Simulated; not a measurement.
Functionals compared on a constructed model of the (0001) surface of hcp Re, a pseudomorphic layer of Ru in the host's stacking (bottom of the slab: a bare face, its two planes held), in the program (plane waves, PAW). The structure was relaxed with PBE; the other rows are single points on it. Cutoff 420 eV (500 eV for r2SCAN).

Model: 7-atom slab, 13.8 Å thick at the start, 15x15x1 mesh, Fermi-Dirac 0.1 eV, dipole correction, 2 atoms held, the rest relaxed; held to the start's symmetry, so lower structures may exist; no spin, no spin-orbit, no U. It is one candidate, not shown to be the stable structure of the face. These notes are the PBE run's.

```tsv
functional	work function of the top face (eV)	rough cost of the single point
PBE	4.44	–
RPBE	___	very roughly 29 core-seconds
r2SCAN	4.39	around 50 core-seconds (rough)
```

Complete the blanks.


- RPBE, work function of the top face (eV): 4.26

The program is a code for electronic structure.
